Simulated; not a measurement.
ZnS under load (space group F-43m), PBEsol with spin-orbit coupling, rigid bands. Condition of this run: hydrostatic pressure -2 GPa (the target of the relaxation). Band gap 1.95 eV, N_c = 1.76e18 cm⁻³ and N_v = 5.13e19 cm⁻³ at 300 K, conductivity masses of 0.174 mₑ (electrons) and 0.872 mₑ (holes). Take k_BT = 0.02585 eV.

### Question
What thermal injection velocity √(2k_BT/πm) limits a ballistic channel?

### Answer
1.29e7 cm/s for electrons and 5.76e6 cm/s for holes, a ratio of √(m_h/m_e) = 2.24, for dilute carriers.

### Question
Find the intrinsic carrier density and the intrinsic Fermi level.

### Answer
n_i = √(N_c N_v) exp(−E_g/2k_BT) = 9.50e18 × exp(−1.95/(2 × 0.02585)) = 4.0e2 cm⁻³. The level lies (k_BT/2) ln(N_v/N_c) = 44 meV from mid-gap (positive towards the conduction band). Each 0.1 eV added to the gap lowers n_i by a factor of 6.9.

Rigid bands with the computed gap, which PBEsol puts far too low for ZnS: the real intrinsic density is lower by many orders of magnitude. The masses take one relaxation time for all states.
